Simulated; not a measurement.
**Step by step: formation energy of GaO (P6₃/mmc) from the elements**

We look at the formation energy of GaO (P6₃/mmc) from the elements. Reaction: Ga (Cmce) + 1/2 O2 (gas) → GaO (P6₃/mmc). The sign is products less reactants. The value is per atom of the solid.

GaO (P6₃/mmc), 8 atoms in the cell; this is a structure built by hand that this text hasn't matched to a measured one. Conventional cell: a = b = 3.1010 Å, c = 12.6867 Å, α = β = 90.00°, γ = 120.00°.

The program with PAW potentials; structures come from PBE+D3(BJ) relaxations, nuclei static, no net charge. The program runs with its default PAW set. Other levels take these structures. The lattices are those relaxed with PBE+D3(BJ), so at other levels the solids can be strained, which adds to the spread.

Total energies of the cells in eV, at zero smearing width. They compare only within one column; the weights balance every element.

| cell | atoms | weight | r2SCAN+D4 | LDA |
|---|---|---|---|---|
| GaO (P6₃/mmc) | 8 | +1 | -17438.70222 | -17050.71625 |
| Ga (Cmce) | 4 | −1 | -15161.69012 | -14827.88016 |
| O2 (gas) | 2 | −2 | -1131.96199 | -1104.69203 |

r2SCAN+D4: (-17438.70222) − (-15161.69012) − 2 × (-1131.96199) = -13.088 eV; dividing by 8 atoms gives -1.64 eV/atom.

LDA: (-17050.71625) − (-14827.88016) − 2 × (-1104.69203) = -13.452 eV; dividing by 8 atoms gives -1.68 eV/atom.

What follows from the r2SCAN+D4 value: A formula unit of GaO has 2 atoms, so it forms with -1.6360 × 2 = -3.272 eV, or -315.7 kJ/mol at 96.485 kJ/mol per eV.
